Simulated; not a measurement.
Start of a relaxation of (YAs)6/(AgBr)6 rock salt (001) superlattice on BaO (YAs held in this type, which need not be the stable form):

```
CELL_PARAMETERS angstrom
      3.94120     0.00000     0.00000
      0.00000     3.94120     0.00000
      0.00000     0.00000    35.72246
ATOMIC_POSITIONS crystal
  Y  0.00000 0.00000 0.00000
  As 0.50000 0.50000 0.00000
  Y  0.50000 0.50000 0.08322
  As 0.00000 0.00000 0.08322
  Y  0.00000 0.00000 0.16643
  As 0.50000 0.50000 0.16643
  Y  0.50000 0.50000 0.24965
  As 0.00000 0.00000 0.24965
  Y  0.00000 0.00000 0.33286
  As 0.50000 0.50000 0.33286
  Y  0.50000 0.50000 0.41608
  As 0.00000 0.00000 0.41608
  Ag 0.00000 0.00000 0.49941
  Br 0.50000 0.50000 0.49941
  Ag 0.50000 0.50000 0.58286
  Br 0.00000 0.00000 0.58286
  Ag 0.00000 0.00000 0.66631
  Br 0.50000 0.50000 0.66631
  Ag 0.50000 0.50000 0.74976
  Br 0.00000 0.00000 0.74976
  Ag 0.00000 0.00000 0.83322
  Br 0.50000 0.50000 0.83322
  Ag 0.50000 0.50000 0.91667
  Br 0.00000 0.00000 0.91667
```

Level of theory: PBE (plane waves to 420 eV, PAW). Spin–orbit coupling is left out. Its k-point mesh 9×9×1, Fermi–Dirac width 0.05 eV.

Held fixed: cell quantities a, b, angles; free forces relaxed under 0.02 eV/Å.

Problem. What does it relax into, and how much energy is released?

Solution. The energy falls by 0.579 eV, and the end has space group P4/nmm, which the start had and the run cannot lower.

```
CELL_PARAMETERS angstrom
      3.94120     0.00000     0.00000
      0.00000     3.94120     0.00000
      0.00000     0.00000    37.21600
ATOMIC_POSITIONS crystal
  Y  0.00000 0.00000 0.00670
  As 0.50000 0.50000 0.01241
  Y  0.50000 0.50000 0.09004
  As 0.00000 0.00000 0.08818
  Y  0.00000 0.00000 0.16812
  As 0.50000 0.50000 0.16871
  Y  0.50000 0.50000 0.24796
  As 0.00000 0.00000 0.24736
  Y  0.00000 0.00000 0.32604
  As 0.50000 0.50000 0.32790
  Y  0.50000 0.50000 0.40938
  As 0.00000 0.00000 0.40366
  Ag 0.00000 0.00000 0.47230
  Br 0.50000 0.50000 0.49269
  Ag 0.50000 0.50000 0.58680
  Br 0.00000 0.00000 0.57973
  Ag 0.00000 0.00000 0.66103
  Br 0.50000 0.50000 0.66688
  Ag 0.50000 0.50000 0.75505
  Br 0.00000 0.00000 0.74919
  Ag 0.00000 0.00000 0.82928
  Br 0.50000 0.50000 0.83634
  Ag 0.50000 0.50000 0.94377
  Br 0.00000 0.00000 0.92338
```
